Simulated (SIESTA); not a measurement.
SIESTA is run on SiC (P6_3mc, 16 atoms in the cell), and the run fails. The aim is a self-consistent single point with DFT, GGA PBE, numerical atomic orbitals DZP, PseudoDojo PBE standard norm-conserving potentials (rewritten from UPF to PSML).

Input:

```
# files in the folder: Si.psml C.psml (PseudoDojo PBE standard)
SystemName  SiC
SystemLabel sic

NumberOfAtoms                16
NumberOfSpecies              2
%block ChemicalSpeciesLabel
  1 14 Si
  2 6 C
%endblock ChemicalSpeciesLabel
LatticeConstant              1.0 Ang
%block LatticeVectors
     3.028868000    0.000000000    0.000000000
    -1.514434000    2.623077000    0.000000000
     0.000000000    0.000000000   19.809658000
%endblock LatticeVectors
AtomicCoordinatesFormat      Bohr
%block AtomicCoordinatesAndAtomicSpecies
    -0.000002862    3.304599742   32.762961678  1
     2.861868356    1.652297392   14.045547557  1
    -0.000002862    3.304599742   23.396393303  1
     2.861868356    1.652297392    4.678979182  1
     0.000000000    0.000000000    0.003369135  1
     0.000000000    0.000000000   18.720783256  1
     2.861868356    1.652297392   28.079864665  1
    -0.000002862    3.304599742    9.362450543  1
    -0.000002862    3.304599742   12.882447443  2
     2.861868356    1.652297392   31.599861564  2
     2.861868356    1.652297392    8.187745633  2
    -0.000002862    3.304599742   26.905159754  2
     0.000000000    0.000000000   22.230672752  2
     0.000000000    0.000000000    3.513258631  2
    -0.000002862    3.304599742   36.271728129  2
     2.861868356    1.652297392   17.554314008  2
%endblock AtomicCoordinatesAndAtomicSpecies

XC.functional                GGA
XC.authors                   PBE
PAO.BasisSize                DZP
PAO.EnergyShift              0.01 Ry
MeshCutoff                   350 Ry
%block kgrid.MonkhorstPack
   10   0   0  0.0
    0  10   0  0.0
    0   0   2  0.0
%endblock kgrid.MonkhorstPack
OccupationFunction           FD
ElectronicTemperature        10 K
Spin                         spin-orbit
%block DM.InitSpin
  1 0.00 0.00 0.00
  2 0.00 0.00 0.00
  3 0.00 0.00 0.00
  4 0.00 0.00 0.00
  5 0.00 0.00 0.00
  6 0.00 0.00 0.00
  7 0.00 0.00 0.00
  8 0.00 0.00 0.00
  9 0.00 0.00 0.00
  10 0.00 0.00 0.00
  11 0.00 0.00 0.00
  12 0.00 0.00 0.00
  13 0.00 0.00 0.00
  14 0.00 0.00 0.00
  15 0.00 0.00 0.00
  16 0.00 0.00 0.00
%endblock DM.InitSpin

MaxSCFIterations             150
SCF.Mixer.Method             Pulay
SCF.Mixer.Weight             0.2
SCF.Mixer.History            6
SCF.DM.Tolerance             1.0E-04
Diag.ParallelOverK           true
WriteForces                  true
Charge.Mulliken              end
```

Log, with long lists cut:

```
reinit: Reading from file input.fdf

reinit: System Name: SiC
reinit: System Label: sic

NOTE on units for spin output:
{S} is the spin magnetic moment, in units of the Bohr magneton,
assuming a g-factor for the electron spin of exactly 2.
The spin magnetic moment is then numerically equal to the charge inbalance,
in units of electrons, between the spin-up and -down channels.

Reading KB projs from Si psml data
The PSML file does not contain lj projs

Stopping Program from Node:    0
Stopping Program from Node:    0
```

Q: From the messages shown, name the fault and mend the input.

A: The fault is spin-orbit coupling with scalar-relativistic potentials; here the program stops on it instead of giving results. To fix it, use fully relativistic potentials, or drop the coupling. The program stopped before any SCF iteration.

An input that runs soundly differs in these lines (not the only fix; some lines may just follow from the change or write a value another way):
```diff
-Spin                         spin-orbit
-%block DM.InitSpin
-  1 0.00 0.00 0.00
-  2 0.00 0.00 0.00
-  3 0.00 0.00 0.00
-  4 0.00 0.00 0.00
-  5 0.00 0.00 0.00
-  6 0.00 0.00 0.00
-  7 0.00 0.00 0.00
-  8 0.00 0.00 0.00
-  9 0.00 0.00 0.00
-  10 0.00 0.00 0.00
-  11 0.00 0.00 0.00
-  12 0.00 0.00 0.00
-  13 0.00 0.00 0.00
-  14 0.00 0.00 0.00
-  15 0.00 0.00 0.00
-  16 0.00 0.00 0.00
-%endblock DM.InitSpin
```

With that input, the run converged in 9 iterations: free energy E − TS -2232.2186 eV; top of the valence band (on the code's own zero) -6.05 eV; gap on the k-point mesh 1.73 eV; pressure 17.61 GPa; largest force (vector length) 0.042 eV/Å (DFT, GGA PBE, numerical atomic orbitals DZP, PseudoDojo PBE standard norm-conserving potentials (rewritten from UPF to PSML)).

On the sound input: the starting cell comes from a database of computed structures (which also holds hypothetical and non-ambient phases and stackings), without a prior relaxation at this level. Its lattice was rescaled by a random factor within 2.5 % of one. Values carry the incompleteness of an atom-centred basis. With a pressure of about 18 GPa the cell is away from its equilibrium volume at this level.
